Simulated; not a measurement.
Start from SnSe$_{2}$ in the CdI2 type structure (space group P-3m1, No. 164; layered, stacked along the Cartesian z axis).

```
CELL_PARAMETERS angstrom
      3.79354     0.00000     0.00000
     -1.89677     3.28531     0.00000
      0.00000     0.00000     5.74249
ATOMIC_POSITIONS crystal
  Sn 0.00000 0.00000 0.00000
  Se 0.33333 0.66667 0.27608
  Se 0.66667 0.33333 0.72392
```

Cartesian axes are those of the cell as printed.

Computed with PBEsol-D3(BJ), no spin-orbit coupling, earlier PAW set.

Base values:

The gap character is absent and the band gap is zero.

Modification: biaxial strain −4.57 %, plane normal [001], relaxed out of plane (Cartesian); in-plane vectors clamped, the third vector and the atoms free.

How does this affect the gap character and band gap?

The gap character becomes indirect (base: absent); the band gap goes from zero to 0.13 eV.

Whether these cells are dynamically stable was not tested. All final runs are without spin polarisation. Gaps under 0.05 eV, about the width of the smearing, are given as zero. A zero or small gap of SnSe2 can be the functional's error rather than a property of the material.
